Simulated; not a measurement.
**How the smallest direct gap on the k points sampled of GeSb2Te4 (R3m, No. 160, 7 atoms in the cell; start mp-1224350) moves with the method**

No measured value is used here.

```tsv
level (code)	value (eV)	cell (Å³/atom)
LDA	(withheld)	29.18
PBE+SOC	0.04	30.55
PBEsol+SOC	0.05	30.55
PBE-D3(BJ)	0.30	30.55
r²SCAN+SOC	0.02	30.55
HSE06	0.28	30.55
PBE0	(withheld)	30.55
```

**Question.** Fill in the missing entries.

**Answer.** 
- LDA, value (eV): 0.22
- PBE0, value (eV): 0.68

At these levels the smallest gap is indirect and lower: LDA 0.17, PBE0 0.60 eV. Computed values are for a static lattice. Spin–orbit coupling is included only where a level's name says +SOC; with heavier elements it mostly lowers gaps and can invert bands.  PBE-D3(BJ): a distance lies near a switch of the dispersion term, which can move the cell. Values are at the PBE-D3(BJ) cell; LDA at the level's own relaxed cell; PBE-D3(BJ) at the level's own relaxed cell. HSE06 and PBE0 ran on a 6×6×6 k mesh, the other levels on 10×10×10. A coarser mesh can miss the k point of the smallest direct gap and adds error to the exact exchange, so small differences between the hybrids and the other levels aren't purely the functional's. The program's density-functional and Hartree–Fock values are scalar-relativistic unless marked +SOC, with PAW data made under PBE.

The start is a Materials Project structure with Ge and Sb ordered on separate layers. It is a model: in real GeSb2Te4 the two mix on the cation sites.
